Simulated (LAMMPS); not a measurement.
One boundary with several potentials: a symmetric tilt boundary about [001] in Cu (fcc), boundary plane (11 5 0) of one grain on (11 -5 0) of the other, Σ73.

Interatomic potentials used:
- EAM-type CuNi.eam.alloy: classical force field (static), pair style eam/alloy, file CuNi.eam.alloy (LAMMPS); Onat and Durukanoglu, J Phys Cond Matt, 26, 035404 (2014)
- EAM-type Cu_mishin1.eam.alloy: classical force field (static), pair style eam/alloy, file Cu_mishin1.eam.alloy (LAMMPS); Mishin, Phys Rev B, 63, 224106 (2001)
- EAM-type smf7: classical force field (static), pair style eam, the elements' _smf7.eam files (smf7) (LAMMPS); Foiles, Phys Rev B 32, 7685 (1985)

| potential | energy | excess volume | lattice constant |
|---|---|---|---|
| EAM-type CuNi.eam.alloy | 0.953 J/m² | 0.33 Å | 3.615 Å |
| EAM-type Cu_mishin1.eam.alloy | 0.988 J/m² | 0.32 Å | 3.615 Å |
| EAM-type smf7 | 0.951 J/m² | 0.32 Å | 3.615 Å |
